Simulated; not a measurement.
The parent structure is AlN in the zinc blende structure (space group F-43m, No. 216; a = 4.403 Å). Axes: x, y, z lie along the cube axes.

Level of theory: PBE, no SOC.

Base values:

| Quantity | Value |
|---|---|
| Valley order | X along ⟨100⟩ 3.31 eV; Γ 3.98 eV |
| Pressure | 0.00 GPa |

Modification: the cell is stretched by 2.50 % along z with no lateral relaxation; the atoms relax in the strained cell.

Problem. What happens to the valley order?

Solution. The valley order (the lowest conduction-band minima on the path, energy above the VBM, named in the base's zone) goes from X along ⟨100⟩ 3.31 eV; Γ 3.98 eV to X along [010] 3.23 eV; X along [001] 3.33 eV; Γ 3.72 eV.

Problem. What happens to the pressure?

Solution. The pressure (mean of the normal stresses, compression positive) goes from zero to -4.57 GPa.

The levels and masses belong to the bands next to the band gap. Whether these cells are dynamically stable was not tested. This is not the structure that AlN has at room temperature and ambient pressure.
